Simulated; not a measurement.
SnO2, alloy series

Take SnO2 in the rutile structure (space group P4_2/mnm, No. 136) as the base.

```xyz
6
Lattice="4.8276 0.0000 0.0000 0.0000 4.8276 0.0000 0.0000 0.0000 3.2379" Properties=species:S:1:pos:R:3 pbc="T T T"
Sn     0.0000     0.0000     0.0000
Sn     2.4138     2.4138     1.6190
O      1.4801     1.4801     0.0000
O      3.8939     0.9337     1.6190
O      0.9337     3.8939     1.6190
O      3.3474     3.3474     0.0000
```

The other end (x = 1) is PbO$_{2}$ in the rutile structure (space group P4_2/mnm, No. 136): 14.82 Å³/atom, gap zero.

Pb replaces a fraction x of Sn; each row is one arrangement (x, atoms in the cell, starting space group or random), fully relaxed.

All numbers come from Kohn–Sham DFT with the PBE functional, run with PAW and 420 eV plane waves, spin-orbit coupling left out, earlier PAW set.

Notes on the quantities. mixing energy: to 0.01 eV only: unlike meshes or grids; deviation of the volume from the linear: Vegard-type) interpolation.

| variant | mixing energy | deviation of the volume from the linear | density |
|---|---|---|---|
| base | – | – | 6.63 g/cm³ |
| x(Pb) = 0.25, 12 atoms, Immm | +0.01 eV/atom | -0.3 % | 7.31 g/cm³ |
| x(Pb) = 0.5, 12 atoms, I4_1md | +0.02 eV/atom | ___ | 7.92 g/cm³ |
| x(Pb) = 0.5, 12 atoms, P2_1/c | +0.01 eV/atom | ___ | 7.92 g/cm³ |
| x(Pb) = 0.5, 6 atoms, Cmmm | +0.02 eV/atom | -0.3 % | 7.90 g/cm³ |
| x(Pb) = 0.75, 12 atoms, C2/m | +0.01 eV/atom | -0.3 % | 8.45 g/cm³ |
| x(Pb) = 0.75, 12 atoms, Immm | +0.01 eV/atom | -0.3 % | 8.45 g/cm³ |
| x(Pb) = 0.75, 12 atoms, Pmmm | +0.02 eV/atom | -0.2 % | 8.44 g/cm³ |

Task: Fill in the withheld entries from the trend.

Result: 
- x(Pb) = 0.5, 12 atoms, I4_1md, deviation of the volume from the linear: -0.5 %
- x(Pb) = 0.5, 12 atoms, P2_1/c, deviation of the volume from the linear: -0.6 %

These are small ordered cells, not random alloys; other orderings at the same x differ. Spin-orbit coupling, missing from the scalar runs, can matter with Pb. Whether these cells are dynamically stable was not tested. All final runs are without spin polarisation. Gaps under 0.05 eV, about the width of the smearing, are given as zero. A zero or small gap of Sn3PbO8, PbO2, SnPbO4 and SnPb3O8 can be the functional's error rather than a property of the material.
